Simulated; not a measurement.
## KMgF3 under a change: uniaxial strain ε_zz = +1.20 %

The parent structure is KMgF3 in the cubic perovskite structure (space group Pm-3m, No. 221; a = 4.0541 Å). Axes: x, y, z lie along the cube axes.

It is then changed as follows: uniaxial strain ε_zz = +1.20 %, all other strain components held at zero; the atoms relax in the strained cell.

Method: PBE (PAW, no SOC). k-mesh 8×8×8 (Γ-centred); smearing 0.05 eV (Fermi–Dirac).

| quantity | base | changed | shift |
|---|---|---|---|
| space group | Pm-3m (No. 221) | P4/mmm (No. 123) | – |
| energy relative to the base (free energy F) | 0 meV/atom | +0.7 meV/atom | +0.7 meV/atom |
| pressure (mean of the normal stresses, compression positive) | 0.01 GPa | -0.75 GPa | -0.76 GPa |
| band gap | 6.96 eV | 6.87 eV | -0.09 eV |
| gap character | – | indirect, A → Γ | – |
| smallest direct gap | 7.28 eV | 7.19 eV | -0.09 eV |
| electron mass | 0.52 mₑ (at Γ) | 0.52 mₑ (at Γ) | – |
| stress (xx, yy, zz, yz, xz, xy; compression positive) | – | (-0.45, -0.45, -1.36, 0.00, 0.00, 0.00) GPa | – |

Effective masses come from finite differences of ±0.01 Å⁻¹. No phonon test of stability was made. Labels are those of the standard path for the cell's own space group.
